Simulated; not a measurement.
H2 on the (0001) surface of wurtzite GaN (2x2 with 3 H on 4 top atoms; a constructed slab, bottom: 3 H on 4 bottom sites), one in a cell of 36 Å², energies for each. Energies are against H2(g), without zero-point or thermal terms; each row is named by its start (#2, #3: further inequivalent places of a kind).

Host crystal: wurtzite GaN, with a band gap (PBE, scalar-relativistic without spin-orbit coupling).

The numbers are results of PBE with D3(BJ) dispersion (plane waves to 420 eV, PAW), not measurements.

Slab: 48 atoms, 13.8 Å thick at the start with caps and adatoms under the adsorbate (thin: gaps and levels are the slab's own); k 4x4x1, smearing 0.01 eV, dipole-corrected; 23 atoms held, the rest relaxed; each run with such symmetry as its start has; no spin, no spin-orbit, no U.

A negative adsorption energy means that the adsorbate is more stable on the surface than in its reference. Starts that drift may end in the same place. Heights count from the host atoms within 0.3 Å of the top one.

```tsv
starting site	E_ads (eV)	height (Å)	nearest host atom (Å)	bonded to	change of the vacuum step (eV)	lateral drift (Å)
top H	-0.03	2.80	H 2.82	none within bonding distance	-0.02	0.1
top H #2	-0.03	2.84	H 2.87	none within bonding distance	-0.02	0.1
hollow H-H-H	-0.04	2.37	H 2.78	none within bonding distance	-0.01	0.1
hollow beside H	[?]	[?]	Ga 2.39	none within bonding distance	-0.41	1.6
bridge H-H (span 3.2 Å)	-0.05	2.05	H 2.49	none within bonding distance	0.00	0.4
```

Question: What belongs in the gaps?

Answer: 
- hollow beside H, E_ads (eV): -0.23
- hollow beside H, height (Å): 0.36
